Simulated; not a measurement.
Consider ZrS2 in the CdI2 type structure (space group P-3m1, No. 164; a = 3.6348 Å, c = 5.7196 Å; layered, stacked along the Cartesian z axis). Axes: x lies along a and z along c of the hexagonal cell.

Method: PBE-D3(BJ), PAW, cutoff 420 eV, without spin-orbit coupling.

Perturbation: the cell is scaled by 0.9800 in all directions, atoms relaxed at fixed cell.

Question: Predict the stress tensor and what it implies for the stiffness.

Answer: Stress of the strained cell less that of the base (GPa, compression positive):
```
   3.86    0.00    0.00
   0.00    3.86    0.00
   0.00    0.00    1.71
```

Then B = −ΔP/(ΔV/V₀) with ΔV/V₀ = -0.0588 gives secant stiffness values (nonlinear terms included at this strain): B (at held cell shape, above the free-shape value) ≈ 53 GPa.

As a check, the harmonic strain energy −½ V₀ Δσ:ε is 13 meV/atom; the computed energy rise is 12 meV/atom.

Stability against distortions was not tested.
